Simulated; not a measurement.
A structure of (Si,Sn) alloy cell SnSi3 (diamond start) off equilibrium:

```
CELL_PARAMETERS angstrom
     11.52296    -0.00505     0.00348
     -0.00505    11.51873    -0.00138
      0.00348    -0.00138    11.52647
ATOMIC_POSITIONS crystal
  Si 0.49382 0.00068 0.00178
  Si 0.73271 0.25598 0.01036
  Si 0.74895 0.00819 0.23465
  Si 0.01426 0.99226 0.00657
  Si 0.25825 0.24495 0.00251
  Si 0.49737 0.49773 0.00119
  Sn 0.74248 0.75507 0.99807
  Si 0.25963 0.99663 0.24011
  Si 0.48690 0.23459 0.23049
  Si 0.75252 0.51284 0.23402
  Si 0.48884 0.00322 0.50583
  Sn 0.74956 0.24016 0.51632
  Si 0.72605 0.99778 0.75608
  Sn 0.00262 0.50099 0.00318
  Si 0.25709 0.75351 0.00047
  Sn 0.00228 0.25026 0.23790
  Si 0.25286 0.50196 0.24327
  Si 0.49076 0.74783 0.23382
  Sn 0.01171 0.00276 0.49020
  Sn 0.25139 0.24532 0.48404
  Sn 0.48646 0.51424 0.48611
  Si 0.75455 0.74120 0.49057
  Si 0.25669 0.99511 0.75796
  Si 0.50855 0.23589 0.77573
  Si 0.75621 0.48967 0.76579
  Sn 0.00436 0.74896 0.24904
  Si 0.99395 0.49711 0.49045
  Si 0.26128 0.76075 0.49346
  Sn 0.01200 0.25779 0.75024
  Si 0.25189 0.51110 0.77574
  Si 0.48285 0.76136 0.76158
  Si 0.00818 0.74838 0.76971
  Si 0.61732 0.12157 0.11799
  Si 0.85661 0.37645 0.12169
  Si 0.86608 0.11924 0.36241
  Si 0.14013 0.11606 0.11644
  Si 0.37401 0.37176 0.12124
  Si 0.61223 0.61998 0.12507
  Si 0.87801 0.88890 0.12265
  Si 0.38378 0.11060 0.36072
  Sn 0.62490 0.36632 0.34815
  Si 0.86845 0.61589 0.37386
  Si 0.60548 0.11517 0.63775
  Si 0.87697 0.39123 0.62679
  Sn 0.86604 0.11892 0.88934
  Si 0.14536 0.62810 0.12153
  Si 0.37619 0.87589 0.11808
  Si 0.12503 0.39262 0.36662
  Si 0.35992 0.64267 0.35367
  Sn 0.61943 0.87677 0.36937
  Si 0.14325 0.11463 0.63553
  Sn 0.37768 0.36971 0.65332
  Sn 0.62917 0.63341 0.64648
  Sn 0.87025 0.86924 0.63762
  Si 0.37542 0.11957 0.88344
  Si 0.62229 0.37409 0.88246
  Si 0.87492 0.62512 0.86820
  Si 0.14940 0.87609 0.36568
  Sn 0.12938 0.62640 0.62153
  Si 0.37281 0.87701 0.62699
  Si 0.14753 0.37462 0.88699
  Si 0.37824 0.63097 0.88531
  Si 0.60421 0.88347 0.87441
  Si 0.13251 0.87330 0.88146
```

All values below come from PBE (plane waves to 420 eV, PAW). No spin–orbit coupling. Its k-point mesh 2×2×2 shifted by 0.5, 0.5, 0.5, Fermi–Dirac width 0.01 eV.

Problem. What forces act on the atoms (eV/Å, in the order given), and what is the pressure?

Solution. 
| atom | Fx | Fy | Fz |
|---|---|---|---|
| Si1 | 0.189 | -0.160 | -0.023 |
| Si2 | -0.002 | 0.088 | 0.085 |
| Si3 | 0.089 | 0.075 | 0.090 |
| Si4 | -0.014 | 0.001 | -0.080 |
| Si5 | -0.050 | 0.093 | -0.196 |
| Si6 | -0.033 | 0.026 | -0.096 |
| Sn7 | -0.027 | 0.013 | -0.189 |
| Si8 | 0.150 | -0.219 | 0.125 |
| Si9 | 0.411 | 0.002 | 0.203 |
| Si10 | -0.166 | -0.410 | 0.320 |
| Si11 | 0.031 | 0.022 | 0.231 |
| Sn12 | -0.079 | 0.106 | -0.461 |
| Si13 | -0.148 | -0.228 | -0.152 |
| Sn14 | 0.040 | -0.234 | -0.122 |
| Si15 | 0.027 | 0.027 | 0.059 |
| Sn16 | -0.259 | 0.109 | 0.286 |
| Si17 | 0.039 | 0.223 | -0.004 |
| Si18 | -0.306 | -0.029 | 0.089 |
| Sn19 | -0.056 | -0.199 | 0.232 |
| Sn20 | 0.107 | -0.034 | 0.640 |
| Sn21 | 0.302 | -0.275 | 0.345 |
| Si22 | 0.096 | -0.059 | 0.498 |
| Si23 | -0.105 | -0.026 | -0.136 |
| Si24 | -0.148 | 0.074 | -0.469 |
| Si25 | 0.036 | 0.325 | -0.362 |
| Sn26 | 0.085 | 0.046 | 0.204 |
| Si27 | -0.261 | 0.192 | -0.030 |
| Si28 | -0.085 | 0.088 | -0.345 |
| Sn29 | 0.206 | -0.003 | -0.085 |
| Si30 | 0.308 | -0.485 | -0.178 |
| Si31 | 0.429 | 0.018 | -0.068 |
| Si32 | -0.386 | 0.146 | -0.382 |
| Si33 | -0.098 | 0.173 | -0.040 |
| Si34 | 0.134 | 0.262 | -0.098 |
| Si35 | 0.298 | 0.099 | 0.348 |
| Si36 | -0.035 | 0.087 | 0.045 |
| Si37 | -0.102 | -0.113 | 0.119 |
| Si38 | 0.222 | -0.021 | 0.062 |
| Si39 | 0.067 | -0.056 | 0.141 |
| Si40 | -0.306 | 0.331 | -0.081 |
| Sn41 | -0.170 | 0.293 | 0.511 |
| Si42 | 0.061 | 0.037 | -0.026 |
| Si43 | 0.344 | 0.153 | 0.165 |
| Si44 | 0.146 | -0.388 | 0.032 |
| Sn45 | 0.023 | 0.226 | -0.256 |
| Si46 | -0.284 | -0.106 | -0.070 |
| Si47 | 0.076 | -0.006 | -0.036 |
| Si48 | -0.201 | -0.276 | -0.017 |
| Si49 | 0.289 | -0.266 | 0.372 |
| Sn50 | 0.323 | -0.246 | 0.007 |
| Si51 | -0.447 | 0.256 | -0.504 |
| Sn52 | -0.065 | 0.365 | -0.577 |
| Sn53 | -0.184 | -0.151 | -0.755 |
| Sn54 | 0.174 | 0.058 | -0.394 |
| Si55 | 0.044 | 0.077 | 0.094 |
| Si56 | 0.228 | -0.204 | 0.220 |
| Si57 | 0.259 | -0.121 | 0.196 |
| Si58 | -0.290 | 0.205 | 0.354 |
| Sn59 | -0.128 | 0.083 | 0.180 |
| Si60 | -0.076 | -0.028 | 0.019 |
| Si61 | -0.368 | 0.045 | -0.064 |
| Si62 | -0.191 | 0.003 | 0.009 |
| Si63 | -0.119 | 0.092 | -0.042 |
| Si64 | -0.041 | -0.176 | 0.059 |

Pressure: -0.39 GPa.
